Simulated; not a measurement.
# Si, element substitutions

The parent structure is Si (space group Ia-3, No. 206; a = 6.658 Å).

Each row replaces one element on all its sites; cell and atoms are relaxed.

Computed with PBE (PAW; 420 eV plane waves; without spin-orbit coupling), earlier PAW set.

Candidates:
(a) Si → Ru
(b) Si → P
(c) Si → V

For the base:

```
Quantity                        Result
-----------------------------  -------
Shortest interatomic distance  2.341 Å
```

Q: Order them by shortest interatomic distance, lowest first.

A: (c) Si → V (2.221 Å), (b) Si → P (2.267 Å), (a) Si → Ru (2.318 Å)

No phonon test of stability was made. As relaxed here, Ru, P and V are hypothetical phases, not in the database extracts checked. Seeded moments were not kept for Si → V. All final runs are without spin polarisation. V (to Ia-3d) changed shape or symmetry markedly on relaxing and may have left the parent's structure type. This is not the structure that Si has at room temperature and ambient pressure.
